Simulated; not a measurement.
System: cubic perovskite CsPbF3. Method: G0W0@PBEsol (unnamed code hard PAW, contour deformation, complete-basis limit).

Run with largest k mesh 6×6×6 (not extrapolated in the mesh).

Cell (measured lattice):

```
CsPbF3
1.0
    4.77480     0.00000     0.00000
    0.00000     4.77480     0.00000
    0.00000     0.00000     4.77480
Cs F Pb
1 3 1
Direct
  0.50000   0.50000   0.50000
  0.50000   0.00000   0.00000
  0.00000   0.50000   0.00000
  0.00000   0.00000   0.50000
  0.00000   0.00000   0.00000
```

Q: Give the computed band gap.

A: 
- band gap: 4.72 eV

Note: filled d or f shells below the valence bands can shift G0W0 gaps through exchange with them, which wasn't tested here; cell and atoms aren't relaxed at this level; the gap holds a correction of +0.60 eV to the complete basis.

Spin–orbit coupling is not included; with these elements it can move the gap by several tenths of an eV or more.

The computed numbers hold no vibrational or temperature effects.

The result took very roughly 5 core-hours.
